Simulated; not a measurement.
Consider BeTe in the zinc blende structure (space group F-43m, No. 216).

```xyz
2
Lattice="0.0000 2.8318 2.8318 2.8318 0.0000 2.8318 2.8318 2.8318 0.0000" Properties=species:S:1:pos:R:3 pbc="T T T"
Be     0.0000     0.0000     0.0000
Te     1.4159     1.4159     1.4159
```

Cartesian axes are those of the cell as printed.

Computed with DFT with PBE, PAW potentials and a 420 eV plane-wave cutoff, no SOC.

Perturbation: a pure shear with ε_xy = ε_yx = 0.0057; the atoms relax in the strained cell.

Q: Predict the stress tensor and what it implies for the stiffness.

A: Stress of the strained cell less that of the base (GPa, compression positive):
```
   0.01   -0.56    0.00
  -0.56    0.01    0.00
   0.00    0.00    0.00
```

Then −Δσ/γ with γ = 2ε = 0.0114 gives relaxed-ion elastic constants: C66 ≈ 49 GPa.

Stability against distortions was not tested.
